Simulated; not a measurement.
A 191-atom cell of N vacancy (broken-bond start) in wurtzite GaN, charge +1, off equilibrium (a step of a relaxation). Computed with PBE, PAW (plane waves to 420 eV). Γ-point k-points, no spin polarisation. The relaxation began from host sites, with small random moves. Other starts of this defect can end lower.

```
191
Lattice="12.874 0.000 0.000 0.000 11.149 0.000 0.000 0.000 15.729" Properties=species:S:1:pos:R:3 pbc="T T T"
Ga     0.033     1.818     5.270
Ga     0.050     3.703     2.588
Ga     1.601     0.983     2.598
Ga     1.611     4.655     5.237
N     -0.014     3.679     4.639
N      1.613     0.888     4.638
N      1.595     4.588     1.961
Ga     0.001     1.851    10.485
Ga     0.009     3.713     7.863
Ga     1.605     0.930     7.870
Ga     1.604     4.639    10.484
N      0.004     1.850     7.215
N      0.001     3.719     9.847
N      1.604     0.931     9.845
N      1.618     4.644     7.219
Ga     0.049     1.828    14.763
Ga    -0.003     3.714    13.098
Ga     1.603     0.927    13.112
Ga     1.565     4.613    15.750
N     -0.004     1.851    12.464
N      0.014     3.683    15.128
N      1.563     0.933    15.120
N      1.609     4.644    12.469
Ga     0.008     7.431     5.239
Ga     0.059     9.302     2.624
Ga     1.606     6.501     2.611
Ga     1.602    10.226     5.242
N      0.003     7.431     1.965
N     -0.002     9.284     4.599
N      1.603     6.505     4.601
N      1.615    10.251     1.922
Ga    -0.008     7.433    10.489
Ga     0.009     9.287     7.862
Ga     1.616     6.500     7.868
Ga     1.616    10.218    10.479
N      0.007     7.428     7.220
N      0.001     9.298     9.832
N      1.601     6.505     9.843
N      1.601    10.222     7.213
Ga     0.006     7.441    15.728
Ga    -0.002     9.284    13.099
Ga     1.602     6.505    13.101
Ga     1.619    10.163    15.740
N      0.008     7.431    12.456
N      0.008     9.290    15.084
N      1.616     6.505    15.087
N      1.606    10.218    12.451
Ga     3.214     1.864     5.247
Ga     3.220     3.672     2.577
Ga     4.833     0.929     2.627
Ga     4.829     4.655     5.244
N      3.267     1.890     1.987
N      3.214     3.720     4.602
N      4.836     0.926     4.594
N      4.821     4.644     1.979
Ga     3.218     1.851    10.483
Ga     3.217     3.722     7.856
Ga     4.820     0.931     7.860
Ga     4.830     4.654    10.489
N      3.223     1.861     7.210
N      3.226     3.712     9.838
N      4.827     0.933     9.830
N      4.832     4.641     7.209
Ga     3.176     1.900    15.714
Ga     3.222     3.707    13.107
Ga     4.830     0.919    13.107
Ga     4.822     4.649    15.721
N      3.227     1.860    12.460
N      3.221     3.713    15.089
N      4.836     0.929    15.085
N      4.820     4.644    12.464
Ga     3.215     7.429     5.248
Ga     3.215     9.288     2.628
Ga     4.824     6.508     2.613
Ga     4.831    10.219     5.233
N      3.222     7.425     1.969
N      3.222     9.300     4.596
N      4.829     6.500     4.603
N      4.831    10.227     1.969
Ga     3.218     7.428    10.478
Ga     3.211     9.292     7.867
Ga     4.830     6.510     7.857
Ga     4.829    10.229    10.489
N      3.224     7.425     7.219
N      3.219     9.285     9.844
N      4.819     6.502     9.837
N      4.835    10.216     7.213
Ga     3.221     7.442    15.731
Ga     3.217     9.287    13.097
Ga     4.821     6.498    13.110
Ga     4.834    10.219    15.721
N      3.226     7.428    12.457
N      3.226     9.296    15.081
N      4.835     6.499    15.080
N      4.835    10.217    12.455
Ga     6.440     1.854     5.235
Ga     6.442     3.711     2.614
Ga     8.043     0.936     2.621
Ga     8.040     4.647     5.235
N      6.436     1.861     1.965
N      6.436     3.709     4.600
N      8.050     0.934     4.588
N      8.047     4.642     1.982
Ga     6.438     1.858    10.493
Ga     6.436     3.714     7.854
Ga     8.040     0.931     7.869
Ga     8.047     4.655    10.488
N      6.433     1.866     7.215
N      6.431     3.718     9.845
N      8.039     0.930     9.833
N      8.046     4.643     7.208
Ga     6.438     1.866    15.733
Ga     6.445     3.711    13.106
Ga     8.054     0.923    13.104
Ga     8.045     4.653    15.721
N      6.437     1.866    12.456
N      6.444     3.719    15.086
N      8.038     0.931    15.085
N      8.055     4.645    12.458
Ga     6.432     7.434     5.248
Ga     6.436     9.290     2.611
Ga     8.043     6.504     2.628
Ga     8.050    10.229     5.244
N      6.434     7.424     1.974
N      6.442     9.292     4.588
N      8.038     6.501     4.594
N      8.048    10.220     1.965
Ga     6.428     7.433    10.485
Ga     6.432     9.292     7.870
Ga     8.038     6.499     7.861
Ga     8.047    10.228    10.490
N      6.429     7.431     7.213
N      6.443     9.298     9.837
N      8.044     6.513     9.837
N      8.039    10.217     7.221
Ga     6.446     7.434    15.727
Ga     6.431     9.293    13.111
Ga     8.040     6.498    13.111
Ga     8.042    10.214    15.725
N      6.434     7.439    12.465
N      6.434     9.286    15.075
N      8.053     6.506    15.076
N      8.052    10.223    12.466
Ga     9.650     1.860     5.234
Ga     9.601     3.739     2.629
Ga    11.209     0.911     2.635
Ga    11.257     4.643     5.240
N      9.714     1.852     1.960
N      9.650     3.717     4.588
N     11.221     0.922     4.635
N     11.221     4.627     2.011
Ga     9.660     1.864    10.490
Ga     9.651     3.716     7.870
Ga    11.256     0.926     7.865
Ga    11.267     4.642    10.492
N      9.658     1.850     7.220
N      9.664     3.714     9.837
N     11.271     0.924     9.838
N     11.269     4.653     7.216
Ga     9.668     1.831    15.676
Ga     9.659     3.717    13.114
Ga    11.271     0.933    13.101
Ga    11.267     4.704    15.708
N      9.655     1.849    12.460
N      9.663     3.712    15.082
N     11.219     0.936    15.120
N     11.273     4.648    12.458
Ga     9.658     7.429     5.248
Ga     9.659     9.297     2.623
Ga    11.258     6.500     2.625
Ga    11.268    10.214     5.246
N      9.652     7.441     1.972
N      9.656     9.283     4.598
N     11.266     6.495     4.596
N     11.306    10.234     1.933
Ga     9.662     7.438    10.489
Ga     9.658     9.298     7.866
Ga    11.264     6.494     7.866
Ga    11.258    10.226    10.480
N      9.655     7.424     7.213
N      9.654     9.297     9.831
N     11.268     6.497     9.835
N     11.270    10.213     7.212
Ga     9.657     7.425    15.728
Ga     9.657     9.296    13.099
Ga    11.265     6.495    13.111
Ga    11.292    10.228    15.674
N      9.653     7.432    12.468
N      9.663     9.296    15.081
N     11.262     6.511    15.086
N     11.258    10.214    12.457
```

Which atoms (counted from 1) feel the largest forces, and how much energy is released by the end of this relaxation?


```tsv
atom	Fx	Fy	Fz	size (eV/Å)
Ga16	-2.28	0.75	4.37	4.99
Ga18	2.56	-1.42	-1.61	3.34
Ga162	-2.36	-1.35	-1.06	2.91
Ga17	0.12	2.42	-0.93	2.59
N166	1.54	-0.19	-1.60	2.23
N22	1.66	-1.08	-0.45	2.03
```
Relaxation lowers the energy by 2.83 eV.
